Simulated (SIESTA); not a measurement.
Short convergence ladders for ZnS (R3m, 2 atoms in the cell)

```xyz
2
Lattice="0.0000 2.7185 2.7185 2.7185 0.0000 2.7185 2.7185 2.7185 0.0000" Properties=species:S:1:pos:R:3 pbc="T T T"
Zn     0.0289     0.0289     0.0289
S      1.3593     1.3593     1.3593
```

Base method: GGA PBE, numerical atomic orbitals TZP, PseudoDojo PBE standard norm-conserving potentials (rewritten from UPF to PSML) run with SIESTA.

Base settings: XC.functional = GGA; XC.authors = PBE; potentials = PseudoDojo PBE standard; PAO.BasisSize = TZP; PAO.EnergyShift = 0.005 Ry; MeshCutoff = 300 Ry; kgrid.MonkhorstPack = 3 3 3; OccupationFunction = FD; ElectronicTemperature = 20 meV; MaxSCFIterations = 150.

**The cutoff of the real-space grid**

The k-point mesh stays at the base's, so the ladder's end is converged at best in this setting alone.

Only quantities that move along the ladder and can be compared are tabulated; the gap is left out on so coarse a mesh.

| MeshCutoff | free energy less the last step's (meV/atom) | pressure (GPa) | largest difference of a force vector from the last step's (eV/Å) |
|---|---|---|---|
| 105 Ry (112 Ry used) | -152.44 | 4.86 | 0.100 |
| 150 Ry (162 Ry used) | -51.83 | 3.21 | 0.099 |
| 240 Ry (252 Ry used) | -12.61 | 2.75 | 0.004 |
| 270 Ry (287 Ry used) | -8.23 | 2.73 | 0.009 |
| 360 Ry (363 Ry used) | -3.61 | 2.64 | 0.001 |
| 405 Ry (449 Ry used) | -1.74 | 2.59 | 0.003 |
| 525 Ry (646 Ry used) | -0.42 | 2.62 | 0.002 |
| 720 Ry (818 Ry used) | 0.00 | 2.62 | 0.000 |

Coarsest MeshCutoff that holds the pressure within 0.2 GPa of the last step, with all finer ones: 240 Ry (252 Ry used); the step before is off by 0.59 GPa.

Coarsest MeshCutoff that holds the free energy within 5 meV/atom of the last step, with all finer ones: 360 Ry (363 Ry used); the step before is off by 8.2 meV/atom.

Coarsest MeshCutoff that holds the forces within 0.02 eV/Å of the last step, with all finer ones: 240 Ry (252 Ry used); the step before is off by 0.099 eV/Å.

**The cutoff with the stringent potential set**

Level: DFT, GGA PBE, numerical atomic orbitals TZP, PseudoDojo PBE stringent norm-conserving potentials (rewritten from UPF to PSML).

In this ladder: pseudopotentials = PseudoDojo PBE stringent. At equal grids its energies and pressures match the standard set's almost exactly, so for Zn and S the two sets are in effect the same, and this is no test of a harder potential.

The second cell is the first with its lattice scaled by 0.98. The grid used is given for the first cell. At 255 Ry the smaller cell gets fewer grid points than the first, which makes the energy difference jump; in the other rows both cells have the same number of points.

The k-point mesh stays at the base's, so the ladder's end is converged at best in this setting alone.

Only quantities that move along the ladder and can be compared are tabulated; the gap is left out on so coarse a mesh.

| MeshCutoff | free energy less the last step's (meV/atom) | energy of the compressed cell less the first (meV/atom) | pressure (GPa) | largest difference of a force vector from the last step's (eV/Å) |
|---|---|---|---|---|
| 135 Ry (162 Ry used) | -51.42 | 43.46 | 3.21 | 0.101 |
| 210 Ry (252 Ry used) | -12.19 | 40.26 | 2.75 | 0.004 |
| 255 Ry (287 Ry used) | -7.82 | 35.89 | 2.73 | 0.011 |
| 360 Ry (363 Ry used) | -3.20 | 39.14 | 2.64 | 0.002 |
| 600 Ry (646 Ry used) | 0.00 | 38.81 | 2.62 | 0.000 |

Coarsest MeshCutoff that holds the energy of the compressed cell less the first within 1 meV/atom of the last step, with all finer ones: 360 Ry (363 Ry used); the step before is off by 2.9 meV/atom, mostly because its two cells have different numbers of grid points.

Coarsest MeshCutoff that holds the pressure within 0.5 GPa of the last step, with all finer ones: 210 Ry (252 Ry used); the step before is off by 0.59 GPa.

Coarsest MeshCutoff that holds the free energy within 5 meV/atom: not settled: the last two steps still differ by 3.2 meV/atom, over half the tolerance, so the ladder does not show it.

**The relaxed cell against the cutoff**

On ZnS (F-43m, 2 atoms in the cell): atoms on their sites.

In this ladder: MD.TypeOfRun = CG; MD.Steps = 40; MD.MaxForceTol = 0.02 eV/Ang; MD.VariableCell = true; MD.MaxStressTol = 0.05 GPa.

The k-point mesh stays at the base's, so the ladder's end is converged at best in this setting alone.

Only quantities that move along the ladder and can be compared are tabulated; the gap is left out on so coarse a mesh.

```csv
MeshCutoff,relaxed volume (Å³/atom),relaxation steps
210 Ry (245 Ry used),20.843,24
255 Ry (280 Ry used),20.836,2
300 Ry (355 Ry used),20.813,3
360 Ry (438 Ry used),20.814,3
600 Ry (631 Ry used),20.801,3
```

Coarsest MeshCutoff that holds the relaxed volume within 0.021 Å³/atom: not settled: the last two steps still differ by 0.013 Å³/atom, over half the tolerance, so the ladder does not show it.

At the lowest cutoff the cell relaxes to a volume 0.2 % larger than at the highest. The stress left within the tolerance of 0.05 GPa can shift a volume by about as much as neighbouring rows differ, so the small steps between them need not come from the cutoff.

On the base run: the starting cell has typed, rounded lattice constants, without a prior relaxation at this level. Its lattice was rescaled by up to half a per cent. One atom was moved a little off its site on purpose. Values carry the incompleteness of an atom-centred basis.

Left out of this page: 1 run of the series failed or unconverged; 9 runs of the series outside the window shown, repeating another row's setting, or not comparable.
